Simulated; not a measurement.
Start from NbN in the rock salt structure (space group Fm-3m, No. 225; a = 4.412 Å; relaxed with 0.1 eV smearing). Axes: x, y, z lie along the cube axes.

Calculations: plane-wave PAW DFT at the r2SCAN level (unnamed code 500 eV), no spin-orbit coupling, earlier PAW set.

For the base:

The pressure is 0.0 GPa and the shortest interatomic distance is 2.206 Å.

Now apply this change: uniaxial strain ε_zz = +3.87 %, all other strain components held at zero; the atoms relax in the strained cell.

Problem. Predict the new pressure, shortest interatomic distance and energy relative to the base.

Solution. The pressure (mean of the normal stresses, compression positive) goes from zero to -10.3 GPa; the shortest interatomic distance remains 2.206 Å; the energy goes up by 29 meV/atom.

Stability against distortions was not tested. All final runs are without spin polarisation.
